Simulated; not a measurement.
The parent structure is Mg$_{2}$Si (space group Fm-3m, No. 225; a = 6.3648 Å). Axes: x, y, z lie along the cube axes.

(Cell as relaxed with PBE.)

Levels (PAW): PBE (420 eV, without spin-orbit coupling); PBEsol (420 eV, scalar-relativistic without spin-orbit coupling).

Each level relaxes its own structure.

```
base                      PBE    PBEsol
-------------------  --------  --------
volume per atom      21.49 Å³  21.10 Å³
lattice parameter a  636.5 pm  632.6 pm
band gap              0.22 eV   0.12 eV
```

Now apply this change: tensile biaxial strain of 4.14 % in the plane normal to [111], as in epitaxy on a mismatched substrate; the out-of-plane cell vector and the atoms relax.

| quantity | PBE | PBEsol |
|---|---|---|
| energy relative to the base (free energy F) | +26 meV/atom | … |
| volume per atom | 22.90 Å³ | … |
| pressure (mean of the normal stresses, compression positive) | -2.9 GPa | … |
| band gap | zero | … |

Task: What does PBEsol give?

Result: 
- energy relative to the base (free energy F), PBEsol: +27 meV/atom
- volume per atom, PBEsol: 22.48 Å³
- pressure (mean of the normal stresses, compression positive), PBEsol: -3.0 GPa
- band gap, PBEsol: zero

PBE's energy relative to the base lies 0.4 meV/atom below PBEsol's; PBE's volume per atom lies 0.42 Å³ above PBEsol's (1.9 %); the two agree on the band gap. Neither level is exact; PBEsol is the comparison here, not a measurement.

A case with no gap was solved on a k-mesh chosen for an insulator, which is coarse for it. Stability against distortions was not tested. All final runs are without spin polarisation. A zero or small gap of Mg2Si can be the functional's error rather than a property of the material.
